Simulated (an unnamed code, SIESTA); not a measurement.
An unnamed-code input for a self-consistent single point of Mg3Sn (I4/mmm, 4 atoms in the cell) (DFT, PBEsol with spin-orbit coupling, plane waves, PAW files made with PBE):

Unnamed-code input:
```yaml
# Mg3Sn
crystal:
  lattice:
    - [-2.231515, 2.231515, 4.499820]
    - [2.231515, -2.231515, 4.499820]
    - [2.231515, 2.231515, -4.499820]
  atoms:
    - { symbol: Mg, position: [0.500000, 0.500000, 0.000000] }
    - { symbol: Mg, position: [0.250000, 0.750000, 0.500000] }
    - { symbol: Mg, position: [0.750000, 0.250000, 0.500000] }
    - { symbol: Sn, position: [0.000000, 0.000000, 0.000000] }
kpoints:
  mp_grid: { grid: [8, 8, 8] }
hamiltonian:
  xc: pbesol
  pseudopotentials: { paw: { folder: ./paw }, kind: paw_fr }
magnetization:
  noncollinear: true
  spin_orbit: true
scf:
  occupations: { method: gaussian, width: 0.272 eV }
output:
  forces: true
  eigenvalues: true
  stress: true
```

Question: Translate this input to SIESTA.

Answer: This is the input that was run; spellings and numerical settings could be chosen otherwise.

```
# files in the folder: Mg.psml Sn.psml (PseudoDojo PBEsol fully relativistic)
SystemName  Mg3Sn
SystemLabel mg3sn

NumberOfAtoms                4
NumberOfSpecies              2
%block ChemicalSpeciesLabel
  1 12 Mg
  2 50 Sn
%endblock ChemicalSpeciesLabel
LatticeConstant              1.0 Bohr
%block LatticeVectors
    -4.216952193    4.216952193    8.503427410
     4.216952193   -4.216952193    8.503427410
     4.216952193    4.216952193   -8.503427410
%endblock LatticeVectors
AtomicCoordinatesFormat      Ang
%block AtomicCoordinatesAndAtomicSpecies
     0.000000000    0.000000000    4.499820000  1
     2.231515000    0.000000000    2.249910000  1
     0.000000000    2.231515000    2.249910000  1
     0.000000000    0.000000000    0.000000000  2
%endblock AtomicCoordinatesAndAtomicSpecies

XC.functional                GGA
XC.authors                   PBEsol
PAO.BasisSize                TZP
PAO.EnergyShift              0.01 Ry
MeshCutoff                   300 Ry
%block kgrid.MonkhorstPack
    8   0   0  0.0
    0   8   0  0.0
    0   0   8  0.0
%endblock kgrid.MonkhorstPack
OccupationFunction           MP
OccupationMPOrder            0
ElectronicTemperature        3156.43 K
Spin                         spin-orbit
%block DM.InitSpin
  1 0.00 0.00 0.00
  2 0.00 0.00 0.00
  3 0.00 0.00 0.00
  4 0.00 0.00 0.00
%endblock DM.InitSpin

MaxSCFIterations             150
SCF.Mixer.Method             Pulay
SCF.Mixer.Weight             0.25
SCF.Mixer.History            6
SCF.DM.Tolerance             1.0E-05
Diag.ParallelOverK           true
WriteForces                  true
Charge.Mulliken              end
```

Basis, cutoffs, solver keys and any potentials are the target program's own. This input uses DFT, GGA PBEsol with spin-orbit coupling, numerical atomic orbitals TZP, PseudoDojo PBEsol fully relativistic norm-conserving potentials (rewritten from UPF to PSML). Both were run: size of the net moment 0.00 μB/atom in the unnamed code and 0.00 in SIESTA.

On SIESTA: the starting cell comes from a database of computed structures (which also holds hypothetical and non-ambient phases and stackings), without a prior relaxation at this level. Values carry the incompleteness of an atom-centred basis.

On the unnamed code: the starting cell comes from a database of computed structures (which also holds hypothetical and non-ambient phases and stackings), without a prior relaxation at this level.
